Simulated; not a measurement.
Starting geometry of a relaxation of a model of amorphous Si21O50 on 4H silicon carbide (0001), as a machine-learned potential (CHGNet) left it. It is a model cell: composition and starting density were chosen by hand.

```yaml
crystal:
  lattice:
    - [9.28226, 0.00000, 0.00000]
    - [0.00000, 10.71824, 0.00000]
    - [0.00000, 0.00000, 24.04065]
  atoms:
    - { symbol: C, position: [0.99958, 0.16129, 0.02179] }
    - { symbol: C, position: [0.16750, 0.40132, 0.00758] }
    - { symbol: C, position: [0.98680, 0.65126, 0.01141] }
    - { symbol: C, position: [0.16293, 0.90202, 0.00878] }
    - { symbol: C, position: [0.33402, 0.15106, 0.02552] }
    - { symbol: C, position: [0.48886, 0.39917, 0.00463] }
    - { symbol: C, position: [0.33073, 0.65241, 0.00955] }
    - { symbol: C, position: [0.50932, 0.89708, 0.00228] }
    - { symbol: C, position: [0.66493, 0.15984, 0.02030] }
    - { symbol: C, position: [0.82957, 0.40935, 0.01090] }
    - { symbol: C, position: [0.67697, 0.65040, 0.01121] }
    - { symbol: C, position: [0.83306, 0.90920, 0.02353] }
    - { symbol: C, position: [0.00449, 0.99378, 0.12073] }
    - { symbol: C, position: [0.16813, 0.24722, 0.12039] }
    - { symbol: C, position: [0.00036, 0.49163, 0.11714] }
    - { symbol: C, position: [0.16573, 0.74294, 0.11640] }
    - { symbol: C, position: [0.33536, 0.98968, 0.11531] }
    - { symbol: C, position: [0.49949, 0.24781, 0.11992] }
    - { symbol: C, position: [0.33308, 0.49383, 0.11630] }
    - { symbol: C, position: [0.50118, 0.74312, 0.11473] }
    - { symbol: C, position: [0.66231, 0.99285, 0.11827] }
    - { symbol: C, position: [0.83283, 0.24575, 0.11860] }
    - { symbol: C, position: [0.66419, 0.49167, 0.11617] }
    - { symbol: C, position: [0.83326, 0.74016, 0.12179] }
    - { symbol: C, position: [0.17021, 0.08170, 0.22383] }
    - { symbol: C, position: [0.00224, 0.33143, 0.22379] }
    - { symbol: C, position: [0.16921, 0.58306, 0.22242] }
    - { symbol: C, position: [0.00316, 0.83158, 0.22399] }
    - { symbol: C, position: [0.50076, 0.08193, 0.22356] }
    - { symbol: C, position: [0.33492, 0.33344, 0.22463] }
    - { symbol: C, position: [0.50113, 0.58355, 0.22220] }
    - { symbol: C, position: [0.33589, 0.83253, 0.22243] }
    - { symbol: C, position: [0.83397, 0.08046, 0.22313] }
    - { symbol: C, position: [0.66719, 0.33198, 0.22391] }
    - { symbol: C, position: [0.83485, 0.58003, 0.22330] }
    - { symbol: C, position: [0.66787, 0.83194, 0.22362] }
    - { symbol: C, position: [0.00411, 0.00361, 0.32947] }
    - { symbol: C, position: [0.17160, 0.25252, 0.33035] }
    - { symbol: C, position: [0.00588, 0.50447, 0.32789] }
    - { symbol: C, position: [0.17300, 0.75554, 0.32928] }
    - { symbol: C, position: [0.33696, 0.00519, 0.33111] }
    - { symbol: C, position: [0.50181, 0.25357, 0.33042] }
    - { symbol: C, position: [0.33728, 0.50440, 0.32889] }
    - { symbol: C, position: [0.50409, 0.75632, 0.32971] }
    - { symbol: C, position: [0.66721, 0.00280, 0.33021] }
    - { symbol: C, position: [0.83654, 0.25172, 0.32797] }
    - { symbol: C, position: [0.66814, 0.50545, 0.32813] }
    - { symbol: C, position: [0.83821, 0.75447, 0.32834] }
    - { symbol: C, position: [0.00380, 0.17541, 0.43580] }
    - { symbol: C, position: [0.17280, 0.42352, 0.43513] }
    - { symbol: C, position: [0.00815, 0.67764, 0.43387] }
    - { symbol: C, position: [0.17248, 0.92775, 0.43814] }
    - { symbol: C, position: [0.33857, 0.17806, 0.44092] }
    - { symbol: C, position: [0.50433, 0.42744, 0.43571] }
    - { symbol: C, position: [0.34410, 0.67342, 0.43442] }
    - { symbol: C, position: [0.49446, 0.92806, 0.44136] }
    - { symbol: C, position: [0.67187, 0.17553, 0.43467] }
    - { symbol: C, position: [0.83763, 0.42450, 0.42936] }
    - { symbol: C, position: [0.67797, 0.67990, 0.43442] }
    - { symbol: C, position: [0.83620, 0.92680, 0.43494] }
    - { symbol: Si, position: [0.99245, 0.99767, 0.04116] }
    - { symbol: Si, position: [0.16790, 0.23452, 0.04066] }
    - { symbol: Si, position: [0.00195, 0.48802, 0.03929] }
    - { symbol: Si, position: [0.15046, 0.73236, 0.03865] }
    - { symbol: Si, position: [0.34410, 0.98671, 0.03499] }
    - { symbol: Si, position: [0.49893, 0.23574, 0.03997] }
    - { symbol: Si, position: [0.33106, 0.48328, 0.03877] }
    - { symbol: Si, position: [0.51310, 0.73593, 0.03621] }
    - { symbol: Si, position: [0.66790, 0.99346, 0.03768] }
    - { symbol: Si, position: [0.83156, 0.23832, 0.03800] }
    - { symbol: Si, position: [0.65583, 0.48625, 0.03740] }
    - { symbol: Si, position: [0.83165, 0.74811, 0.04407] }
    - { symbol: Si, position: [0.17187, 0.07808, 0.14387] }
    - { symbol: Si, position: [0.99959, 0.32535, 0.14461] }
    - { symbol: Si, position: [0.16601, 0.57729, 0.14362] }
    - { symbol: Si, position: [0.00036, 0.82810, 0.14513] }
    - { symbol: Si, position: [0.49838, 0.07871, 0.14352] }
    - { symbol: Si, position: [0.33393, 0.32861, 0.14560] }
    - { symbol: Si, position: [0.50049, 0.57810, 0.14304] }
    - { symbol: Si, position: [0.33453, 0.82652, 0.14279] }
    - { symbol: Si, position: [0.83214, 0.07714, 0.14309] }
    - { symbol: Si, position: [0.66702, 0.32662, 0.14459] }
    - { symbol: Si, position: [0.83193, 0.57353, 0.14410] }
    - { symbol: Si, position: [0.66606, 0.82860, 0.14437] }
    - { symbol: Si, position: [0.00222, 0.99952, 0.25010] }
    - { symbol: Si, position: [0.16904, 0.24844, 0.25101] }
    - { symbol: Si, position: [0.00330, 0.49915, 0.24908] }
    - { symbol: Si, position: [0.17040, 0.75019, 0.25002] }
    - { symbol: Si, position: [0.33577, 0.99922, 0.25130] }
    - { symbol: Si, position: [0.50095, 0.24858, 0.25101] }
    - { symbol: Si, position: [0.33550, 0.50077, 0.24983] }
    - { symbol: Si, position: [0.50162, 0.75040, 0.25031] }
    - { symbol: Si, position: [0.66738, 0.99899, 0.25065] }
    - { symbol: Si, position: [0.83481, 0.24766, 0.24908] }
    - { symbol: Si, position: [0.66679, 0.49960, 0.24929] }
    - { symbol: Si, position: [0.83556, 0.74849, 0.24937] }
    - { symbol: Si, position: [0.00374, 0.17064, 0.35579] }
    - { symbol: Si, position: [0.17180, 0.42013, 0.35524] }
    - { symbol: Si, position: [0.00555, 0.67241, 0.35412] }
    - { symbol: Si, position: [0.17143, 0.92259, 0.35746] }
    - { symbol: Si, position: [0.33715, 0.17086, 0.35976] }
    - { symbol: Si, position: [0.50309, 0.42148, 0.35558] }
    - { symbol: Si, position: [0.33948, 0.67096, 0.35518] }
    - { symbol: Si, position: [0.50005, 0.92210, 0.35976] }
    - { symbol: Si, position: [0.66990, 0.17055, 0.35518] }
    - { symbol: Si, position: [0.83684, 0.42052, 0.35153] }
    - { symbol: Si, position: [0.67195, 0.67324, 0.35481] }
    - { symbol: Si, position: [0.83630, 0.92149, 0.35523] }
    - { symbol: Si, position: [0.00314, 0.00951, 0.45981] }
    - { symbol: Si, position: [0.16710, 0.25927, 0.46314] }
    - { symbol: Si, position: [0.00429, 0.50868, 0.45393] }
    - { symbol: Si, position: [0.17852, 0.75802, 0.45706] }
    - { symbol: Si, position: [0.32714, 0.01856, 0.47155] }
    - { symbol: Si, position: [0.51270, 0.26341, 0.46095] }
    - { symbol: Si, position: [0.33539, 0.50917, 0.46144] }
    - { symbol: Si, position: [0.51277, 0.75823, 0.46018] }
    - { symbol: Si, position: [0.66530, 0.01024, 0.45879] }
    - { symbol: Si, position: [0.83804, 0.26164, 0.45913] }
    - { symbol: Si, position: [0.67448, 0.51164, 0.45529] }
    - { symbol: Si, position: [0.84686, 0.76394, 0.46220] }
    - { symbol: Si, position: [0.84398, 0.43761, 0.54796] }
    - { symbol: Si, position: [0.68269, 0.49897, 0.64704] }
    - { symbol: Si, position: [0.69650, 0.93376, 0.78180] }
    - { symbol: Si, position: [0.65899, 0.00804, 0.59386] }
    - { symbol: Si, position: [0.27671, 0.06105, 0.86615] }
    - { symbol: Si, position: [0.49300, 0.84876, 0.88266] }
    - { symbol: Si, position: [0.37747, 0.65476, 0.80909] }
    - { symbol: Si, position: [0.31300, 0.32284, 0.91384] }
    - { symbol: Si, position: [0.53399, 0.26684, 0.59472] }
    - { symbol: Si, position: [0.83195, 0.61412, 0.95962] }
    - { symbol: Si, position: [0.93934, 0.89711, 0.57033] }
    - { symbol: Si, position: [0.73657, 0.69648, 0.69847] }
    - { symbol: Si, position: [0.19538, 0.18783, 0.70425] }
    - { symbol: Si, position: [0.23435, 0.16883, 0.57895] }
    - { symbol: Si, position: [0.52188, 0.75515, 0.59472] }
    - { symbol: Si, position: [0.05582, 0.71667, 0.64880] }
    - { symbol: Si, position: [0.24559, 0.63503, 0.56710] }
    - { symbol: Si, position: [0.03262, 0.01877, 0.78696] }
    - { symbol: Si, position: [0.46539, 0.13451, 0.75916] }
    - { symbol: Si, position: [0.20324, 0.76763, 0.76014] }
    - { symbol: Si, position: [0.35798, 0.37405, 0.78214] }
    - { symbol: O, position: [0.81926, 0.96161, 0.61164] }
    - { symbol: O, position: [0.70992, 0.54566, 0.71181] }
    - { symbol: O, position: [0.84078, 0.29094, 0.52865] }
    - { symbol: O, position: [0.63652, 0.66374, 0.63466] }
    - { symbol: O, position: [0.55444, 0.87682, 0.94752] }
    - { symbol: O, position: [0.60646, 0.04547, 0.75081] }
    - { symbol: O, position: [0.29997, 0.04634, 0.54250] }
    - { symbol: O, position: [0.37979, 0.09967, 0.81507] }
    - { symbol: O, position: [0.83283, 0.44946, 0.95499] }
    - { symbol: O, position: [0.06286, 0.84759, 0.61379] }
    - { symbol: O, position: [0.46407, 0.37982, 0.94546] }
    - { symbol: O, position: [0.19762, 0.67073, 0.81438] }
    - { symbol: O, position: [0.10678, 0.05493, 0.84685] }
    - { symbol: O, position: [0.32741, 0.65081, 0.95785] }
    - { symbol: O, position: [0.62573, 0.14727, 0.61889] }
    - { symbol: O, position: [0.54892, 0.28090, 0.52820] }
    - { symbol: O, position: [0.89204, 0.71213, 0.67190] }
    - { symbol: O, position: [0.36637, 0.24790, 0.60614] }
    - { symbol: O, position: [0.62203, 0.90146, 0.84158] }
    - { symbol: O, position: [0.34128, 0.92318, 0.88071] }
    - { symbol: O, position: [0.83136, 0.46417, 0.61515] }
    - { symbol: O, position: [0.49856, 0.28492, 0.76686] }
    - { symbol: O, position: [0.10982, 0.60331, 0.60826] }
    - { symbol: O, position: [0.56570, 0.39579, 0.63113] }
    - { symbol: O, position: [0.23321, 0.32641, 0.73564] }
    - { symbol: O, position: [0.11551, 0.89517, 0.76508] }
    - { symbol: O, position: [0.15084, 0.90184, 0.95761] }
    - { symbol: O, position: [0.86803, 0.78374, 0.53221] }
    - { symbol: O, position: [0.15302, 0.25573, 0.53258] }
    - { symbol: O, position: [0.36674, 0.69652, 0.60962] }
    - { symbol: O, position: [0.86121, 0.98318, 0.79152] }
    - { symbol: O, position: [0.14018, 0.16336, 0.63858] }
    - { symbol: O, position: [0.15609, 0.70416, 0.70258] }
    - { symbol: O, position: [0.69299, 0.80677, 0.74034] }
    - { symbol: O, position: [0.65477, 0.01689, 0.52728] }
    - { symbol: O, position: [0.38330, 0.76970, 0.76113] }
    - { symbol: O, position: [0.00133, 0.00516, 0.52939] }
    - { symbol: O, position: [0.41373, 0.51978, 0.78000] }
    - { symbol: O, position: [0.70004, 0.50975, 0.52406] }
    - { symbol: O, position: [0.31758, 0.52048, 0.53158] }
    - { symbol: O, position: [0.29569, 0.17105, 0.91294] }
    - { symbol: O, position: [0.47039, 0.70167, 0.86332] }
    - { symbol: O, position: [0.06266, 0.12891, 0.74138] }
    - { symbol: O, position: [0.30647, 0.36299, 0.84801] }
    - { symbol: O, position: [0.19450, 0.74660, 0.52522] }
    - { symbol: O, position: [0.98793, 0.50285, 0.52305] }
    - { symbol: O, position: [0.54787, 0.89744, 0.61638] }
    - { symbol: O, position: [0.54489, 0.74419, 0.52897] }
    - { symbol: O, position: [0.17440, 0.39102, 0.94784] }
    - { symbol: O, position: [0.34924, 0.11053, 0.70877] }
```

These are PBE, scalar-relativistic without spin-orbit coupling (plane waves to 420 eV, PAW) values and carry that method's errors. Sampling: a 2×1×1 Γ-centred mesh; Fermi-Dirac width 0.05 eV; no spin polarisation. The cell may change along c alone.

Bonds are counted up to C-C 1.78 Å, C-Si 2.19 Å, C-O 1.70 Å, Si-Si 2.60 Å, Si-O 1.98 Å, O-O 1.58 Å. Two cations that share two anions don't count as bonded, nor two that share one unless they lie closer than C-C 1.63 Å, C-Si 2.00 Å, Si-Si 2.38 Å.

Task: What does the relaxation do?

Result: The energy falls by 9 meV/atom in 11 steps, and the largest force component goes from 2.48 to 0.026 eV/Å. The calculation finished and met its thresholds. The volume changes by -1.4 %, to 2358.2 Å³ (the energy change holds a step of up to some meV/atom where a fresh plane-wave basis is taken at the new cell). Stress components of up to 2.9 GPa stay. Mean coordination at one set of cut-offs (metal atoms count anions alone where O, N, F or Cl are present; crystal and film together): C 3.93 to 3.93, Si 4.01 to 4.01, O 1.98 to 1.98. A later run seeded with moments kept them and lay lower, so this end isn't the lowest state found.

Task: Which 6 atoms move most, and how (Å, apart from the cell's own change and a common shift)?

Result: 
```tsv
atom	dx	dy	dz
Si70	0.02	0.02	-0.26
O155	-0.07	0.09	-0.20
C12	0.02	0.00	-0.22
O150	0.01	0.15	-0.16
O158	-0.01	-0.16	0.11
C7	0.00	0.13	-0.15
```
